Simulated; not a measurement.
This concerns the surface energy of the Al(111) slab, the mean of its two faces. Reaction: 18 Al (fcc) → cell A.

Cell A: a slab of Al (fcc, Fm-3m) cut along (111), 18 atoms, hexagonal cell of 2.86 Å (7.1 Å²), symmetry P-3m1 within 0.02 Å, 39.7 Å thick under 16 Å of vacuum, in-plane vectors held at the crystal's; planes from bottom to top: Al × 18; all atoms within 0.5 Å of the crystal's sites, in a cell too small to show a reconstruction; spin state with PBE: run without spin, k-point mesh 18×18×1.
```
Al
1.0
    2.85750     0.00000     0.00000
    1.42875     2.47466     0.00000
    0.00000     0.00000    55.66332
Al
18
Direct
  0.33333   0.33333   0.14372
  0.66667   0.66667   0.18608
  0.00000   0.00000   0.22783
  0.33333   0.33333   0.26982
  0.66667   0.66667   0.31172
  0.00000   0.00000   0.35352
  0.33333   0.33333   0.39537
  0.66667   0.66667   0.43721
  0.00000   0.00000   0.47904
  0.33333   0.33333   0.52096
  0.66667   0.66667   0.56279
  0.00000   0.00000   0.60463
  0.33333   0.33333   0.64648
  0.66667   0.66667   0.68828
  0.00000   0.00000   0.73018
  0.33333   0.33333   0.77217
  0.66667   0.66667   0.81392
  0.00000   0.00000   0.85628
```

Reference: Al (fcc, Fm-3m), 1 atom in the cell, the relaxed perfect crystal repeated, atoms not moved again, k-point mesh 18×18×20 on the run's own vectors.

Computed with an electronic-structure code (plane waves, PAW), the program's default PAW set, cutoff 420 eV, 500 eV for r2SCAN. The structures are at rest with PBE, within the held lattices; other levels are single points on them. Neutral cells; Fermi-Dirac smearing of at most 0.10 eV in the solids, energies taken to zero width. The lattices are those relaxed with PBE, so at other levels the solids can be strained, which adds to the spread. A dispersion term (D3(BJ), or D4 for r2SCAN) was computed beside these levels and is taken off wherever the name lacks it. Static lattices, no vibrational contributions. No structure search was made; lower ones may exist. Values are for these cell sizes.

**Question.** Estimate the value that r2SCAN returns for this input.

**Answer.** 0.90 J/m², for 18 Al (fcc) → cell A.

**Question.** How does the value move with the functional and the dispersion term?

**Answer.** 
| Method | value (J/m²) | less r2SCAN |
|---|---|---|
| PBE+D3(BJ) | 1.17 | 0.27 |
| r2SCAN+D4 | 1.05 | 0.15 |

The levels shown span 0.27 J/m², from r2SCAN (0.90) to PBE+D3(BJ) (1.17). That span isn't the functional's alone: D4 by itself raises the r2SCAN value by 0.15 J/m², and without its dispersion term PBE lies below r2SCAN.

The program is a quantum-chemistry and plane-wave code.
